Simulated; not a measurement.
Consider the following.

Host crystal: rock-salt TiC, a metal or without a clear band gap (PBE).

End structure of Ag on the 1x1 (100) surface of rock-salt TiC (cut with top plane C + Ti), one in a 2x2 cell, started at the site 'bridge C-Ti (span 2.2 Å)':

```xyz
33
Lattice="6.1278 0.0000 0.0000 0.0000 6.1278 0.0000 0.0000 0.0000 25.5000" Properties=species:S:1:pos:R:3 pbc="T T T"
C      0.0000     0.0000     9.4610
C      0.0000     3.0639     9.4610
C      3.0639     0.0000     9.4610
C      3.0639     3.0639     9.4610
Ti     1.5320     1.5320     9.5815
Ti     1.5320     4.5959     9.5815
Ti     4.5959     1.5320     9.5815
Ti     4.5959     4.5959     9.5815
C      1.5320     1.5320    11.6665
C      1.5320     4.5959    11.6665
C      4.5959     1.5320    11.6665
C      4.5959     4.5959    11.6665
Ti     0.0000     0.0000    11.6842
Ti     0.0000     3.0639    11.6842
Ti     3.0639     0.0000    11.6842
Ti     3.0639     3.0639    11.6842
C      0.0021     0.0021    13.8418
C      0.0021     3.0618    13.8418
C      3.0618     0.0021    13.8418
C      3.0618     3.0618    13.8418
Ti     1.5319     1.5319    13.8006
Ti     1.5320     4.5959    13.8120
Ti     4.5959     1.5320    13.8120
Ti     4.5959     4.5959    13.8019
C      1.5320     1.5320    16.0570
C      1.5320     4.5959    16.0374
C      4.5959     1.5320    16.0374
C      4.5959     4.5959    16.0400
Ti    -0.0157    -0.0157    15.9134
Ti    -0.0158     3.0797    15.9134
Ti     3.0797    -0.0158    15.9134
Ti     3.0797     3.0797    15.9134
Ag     1.5318     1.5318    18.1793
```

Set-up: 33 atoms, 6.6 Å thick at the start under the adsorbate (thin: gaps and levels are the slab's own); mesh 5x5x1; 0.1 eV smearing; dipole correction on; 16 atoms held, the rest relaxed; held to the start's symmetry, so lower structures may exist; no spin, no spin-orbit, no U, no dispersion correction. At the end it is bonded to C + 4 Ti. In PBE it is, or lies within 0.03 eV of, the lowest of the starts that converged.

A negative adsorption energy means that the adsorbate is more stable on the surface than in its reference.

**Question.** Predict the change of the step from the bottom to the top vacuum level, against the clean slab from PBE.

**Answer.** -1.17 eV

**Question.** Give the adsorption energy against an atom of fcc Ag at the level PBE.

**Answer.** 1.16 eV

**Question.** What is the computed work function of the top face (PBE)?

**Answer.** 3.25 eV

**Question.** Predict the change of the work function from PBE.

**Answer.** -1.21 eV
